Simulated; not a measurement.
Output of an unnamed-code run (abridged):

```
WARN basis.ecutwfc = 420 eV, the default
WARN dft: RAYON_NUM_THREADS=1 ignored (pool sized by the plan → 1); use --threads N
Pseudopotentials: kind: paw
Pseudopotential: Sr, paw, valence charge 10
Pseudopotential: Mo, paw, valence charge 14
Pseudopotential: Fe, paw, valence charge 16
Pseudopotential: O, paw, valence charge 6
Crystal: 10 atoms, lattice volume = 124.945 Å³
Basis set: ecut = 420 eV, 2429 PW (Γ), exchange–correlation on 80×80×80 points (8 copies of the dense FFT grid, shifted against one another)
Bands: 55, of which v1, the nominal top of the filled ones, is band 43 counted from 1 (42 counted from 0)
Symmetry: 16 space group operations
Space group: I4/mmm (ITA 139), of the structure as read, at distance tolerance 5.0e-5 Å
Magnetic group: BNS 139.531 (UNI 1191), of the structure as read, at distance tolerance 5.0e-5 Å
k-points: 18 of 125
PAW frozen core: Sr, regenerated for the run's functional, and the local potential with it
PAW frozen core: Mo, regenerated for the run's functional, and the local potential with it
PAW frozen core: Fe, regenerated for the run's functional, and the local potential with it
PAW frozen core: O, regenerated for the run's functional, and the local potential with it
Initial density: superposition of atomic densities (chi_scale 0.1, normalization cell, long waves kept (reshape's long-wave potential 0.00 eV rms))
Starting moments: Σ|m| = 4 μB on 1 of 10 sites
Initial wavefunctions: pseudopotential atomic-orbital guess
Eigensolver: davidson
Functional: x = pbesol(κ = 0.804, μ = 0.12345679012345678), c = pbesol(β = 0.046)
SCF iter   1: F=—  HF=-19708.037602 eV  |F-HF|=—  |Δ(HF+E_count)|=         —  Δρ=5.99e-2 (↑5.85e-2 ↓5.99e-2)  dr2=3.47e1  dr2_m=1.23e-1  M=3.805 μB ∫|m|=3.857 μB  β_m=0.30  ethr=3.10e-3  ⟨swp⟩=8.0  Hψ=8711  notcnv=0
Mixer restart at iter 1: flushing history
all-band conjugate gradients solve this SCF's bands
preconditioner: auto → Kerker (q_TF=auto, 2.564 Å⁻¹)
spin=Collinear: Kerker preconditioning applied to the charge; magnetization (m = ρ↑ − ρ↓) channel mixes plain (no charge-response kernel on spin).
SCF iter   2: F=—  HF=-19705.284391 eV  |F-HF|=—  |Δ(HF+E_count)|=    2.75e0  Δρ=3.33e-2 (↑3.33e-2 ↓3.29e-2)  dr2=1.13e1  dr2_m=7.83e-2  M=3.517 μB ∫|m|=3.909 μB  β_m=0.44  ethr=3.10e-3  ⟨swp⟩=3.0  Hψ=4272  notcnv=0  defer=164
   [... lines left out ...]
SCF iter  16: F=—  HF=-19703.328022 eV  |F-HF|=—  |Δ(HF+E_count)|=   7.72e-6  S|Δr|=    0.00e0  Δρ=4.18e-5 (↑4.18e-5 ↓4.04e-5)  dr2=3.11e-6  dr2_m=1.18e-6  M=3.173 μB ∫|m|=4.402 μB  β_m=0.52  ethr=7.95e-9  ⟨swp⟩=2.1  Hψ=3428  notcnv=0  defer=123
SCF iter  17: F=—  HF=-19703.328022 eV  |F-HF|=—  |Δ(HF+E_count)|=   1.72e-8  S|Δr|=    0.00e0  Δρ=1.32e-5 (↑8.91e-6 ↓1.32e-5)  dr2=4.96e-7  dr2_m=9.17e-8  M=3.173 μB ∫|m|=4.402 μB  β_m=0.74  ethr=3.62e-9  ⟨swp⟩=1.3  Hψ=1887  notcnv=0  defer=123
SCF iter  18: F=—  HF=-19703.328022 eV  |F-HF|=—  |Δ(HF+E_count)|=   2.64e-8  S|Δr|=    0.00e0  Δρ=5.01e-6 (↑3.97e-6 ↓5.01e-6)  dr2=1.64e-7  dr2_m=3.10e-9  M=3.173 μB ∫|m|=4.402 μB  β_m=0.77  ethr=5.76e-10  ⟨swp⟩=2.3  Hψ=3266  notcnv=0  defer=123
SCF iter  19: F=-19703.328022 eV  HF=-19703.328022 eV  |F-HF|=2.66e-8  |Δ(HF+E_count)|=   9.23e-9  S|Δr|=    0.00e0  Δρ=2.40e-6 (↑2.40e-6 ↓2.01e-6)  dr2=3.15e-8  dr2_m=9.11e-10  M=3.173 μB ∫|m|=4.402 μB  ethr=1.16e-10  ⟨swp⟩=12.8  Hψ=7570  notcnv=0
SCF 1 converged in 19 iterations: F = -19703.328022 eV  dr2 = 3.15e-8
Stability not checked (fill_not_monotonic)
SCF converged after 19 iterations
Magnetization: 3.1728 μB (44.5864 up, 41.4136 down)
Absolute magnetization: 4.4111 μB (∫|ρ↑−ρ↓|, with the PAW one-centre terms)
Spin contamination: 0.6298 ħ² per cell (⟨S²⟩ above its minimum at these occupations)
Per-site moments (μB) at R_I (Å): [(-0.0005433694267536465, 1.1571240228414967), (-0.0005433694267535725, 1.1571240228414967), (-0.33497290278032194, 0.8240096720926271), (3.0195341656645946, 0.7709986102499999), (0.06562109101181861, [...]
Free energy (F): -19703.328022 eV
Harris-Foulkes:  -19703.328022 eV  (|F-HF|=2.66e-8)
Internal energy: -19703.318367 eV  (E = F + TS)
E sigma→0 (E₀):  -19703.324803 eV
Entropy (-TS):   -0.009655 eV (-0.965 meV/atom)
Fermi energy:    11.739459 eV
--- Per-component energies (eV) ---
  E_band       = -579.421999
  E_kinetic    = 2310.470239
  E_local      = -7244.137965  (includes V_loc(G=0)·N_el)
  E_nonlocal   = 1061.273613
  E_hartree    = 2642.509455
  E_xc         = -1077.114102
  E_vxc        = -1260.242857  (∫ρ·V_xc dr)
  E_paw        = -10677.091205  (= ΣΔE_a)
  E_vpaw       = -731.825783  (= ΣTr[D̂ρ^β])
  E_aug_tail   = 0.015551  (compensation charges beyond the density's cutoff)
  E_ewald      = -6720.112876
  E_core_change = 0.868923  (= ΣΔE_core)
  E_smearing   = -0.009655  (= −TS)
  E_closure    = -0.000000  (closes the sum)
  Σ components = -19703.328022   (vs F -19703.328022, Δ=0.00e0)
--- Forces (eV/Å), atoms counted from 1 ---
  atom   1  Sr     0.00000000     0.00000000     0.00000000
  atom   2  Sr     0.00000000     0.00000000     0.00000000
  atom   3  Mo    -0.00000000     0.00000000     0.00000000
  atom   4  Fe    -0.00000000     0.00000000     0.00000000
  atom   5  O      0.00000000    -0.00000000     2.88885915
  atom   6  O     -0.00000000    -0.00000000    -2.88885915
  atom   7  O      1.33579841     1.33579841     0.00000000
   [... lines left out ...]
--- Stress (GPa, compression-positive) ---
       -8.637998       0.000000       0.000000
        0.000000      -8.637998      -0.000000
        0.000000       0.000000     -10.562314
  P = ⅓ Tr σ = -9.2794 GPa (-92.794 kbar)
  The stress holds the Pulay correction. Without it, at fixed plane waves, as pw.x and ABINIT print it: P = -9.9014 GPa
--- Band table (eV; the first three rows and the last of 36) ---
  k-point 0 ↑: bands = ["-78.1803", "-51.0596", "-44.4255", "-44.2845", "-44.2845", "-25.1859", "-25.1859", "-25.0532", "-22.9369", "-22.8867", "-7.7689", "-6.7610", "-6.6673", "-6.4972", "-6.4643", "-6.4643", "-5.1749", "-5.1728", "-5.1728", [...]
  k-point 1 ↑: bands = ["-78.1803", "-51.0596", "-44.4255", "-44.2845", "-44.2845", "-25.1868", "-25.1860", "-25.0533", "-22.9293", "-22.8920", "-7.7631", "-6.9078", "-6.6878", "-6.6573", "-6.6273", "-6.5000", "-5.0641", "-4.9687", "-4.9595", [...]
  k-point 2 ↑: bands = ["-78.1803", "-51.0596", "-44.4255", "-44.2845", "-44.2845", "-25.1882", "-25.1862", "-25.0534", "-22.9169", "-22.9006", "-7.8663", "-7.0481", "-6.8538", "-6.8258", "-6.6588", "-6.5139", "-4.9102", "-4.9002", "-4.8796", [...]
  k-point 17 ↓: bands = ["-74.2994", "-51.4256", "-40.7666", "-40.4417", "-40.4417", "-25.5657", "-25.5653", "-25.4800", "-22.9132", "-22.9042", "-7.7225", "-7.1356", "-6.8230", "-6.5170", "-6.5089", "-6.4732", "-4.9239", "-4.8663", "-4.8081", [...]
```

The structure:

```xyz
10
Lattice="-2.8026 2.8026 3.9768 2.8026 -2.8026 3.9768 2.8026 2.8026 -3.9768" Properties=species:S:1:pos:R:3 pbc="T T T"
Sr     0.0000     2.8026     1.9884
Sr     2.8026     0.0000     1.9884
Mo     0.0000     0.0000     3.9768
Fe     0.0000     0.0000     0.0000
O      0.0000     0.0000     1.8691
O      0.0000     0.0000     6.0845
O      1.3901     1.3901     0.0000
O      1.4125    -1.4125     3.9768
O      1.4125     1.4125     3.9768
O     -1.4125     1.4125     3.9768
```
Moments meant for the start (each program seeds them in its own way; μB, in the order of the atoms Sr Sr Mo Fe O O O O O O): 0.0 0.0 0.0 4.0 0.0 0.0 0.0 0.0 0.0 0.0.

Q: Write an input that gives this output.

A: Other spellings and defaults could give the same log, and not every line can be read from it. The input that was run (DFT, PBEsol, plane waves, default PAW files made with PBE):

Unnamed-code input:
```yaml
# Sr2FeMoO6
crystal:
  lattice:
    - [-2.802611, 2.802611, 3.976782]
    - [2.802611, -2.802611, 3.976782]
    - [2.802611, 2.802611, -3.976782]
  atoms:
    - { symbol: Sr, position: [0.750000, 0.250000, 0.500000] }
    - { symbol: Sr, position: [0.250000, 0.750000, 0.500000] }
    - { symbol: Mo, position: [0.500000, 0.500000, 0.000000] }
    - { symbol: Fe, position: [0.000000, 0.000000, 0.000000], spin: 4.0 }
    - { symbol: O, position: [0.235000, 0.235000, 0.000000] }
    - { symbol: O, position: [0.765000, 0.765000, 0.000000] }
    - { symbol: O, position: [0.248000, 0.248000, 0.496000] }
    - { symbol: O, position: [0.248000, 0.752000, 0.000000] }
    - { symbol: O, position: [0.752000, 0.752000, 0.504000] }
    - { symbol: O, position: [0.752000, 0.248000, 0.000000] }
kpoints:
  mp_grid:
    grid: [5, 5, 5]
hamiltonian:
  xc: pbesol
  pseudopotentials:
    kind: paw
magnetization:
  spin_polarized: true
scf:
  occupations:
    method: cold
    width: 0.0147 Ry
output:
  forces: true
  eigenvalues: true
  stress: true
```

The starting cell comes from a database of published, mostly measured structures (it also holds non-ambient and calculated ones), without a prior relaxation at this level. Its lattice was rescaled by a random factor within 2.5 % of one. The magnetic order is the one reached from the typed start; others were not searched systematically. With a pressure of about -9 GPa the cell is away from its equilibrium volume at this level. Forces in this geometry exceed 1 eV/Å. The unnamed code's pressure includes its estimate of the finite-basis (Pulay) stress. Without the estimate this run gives -9.90 GPa.

The unnamed code is an electronic-structure program.
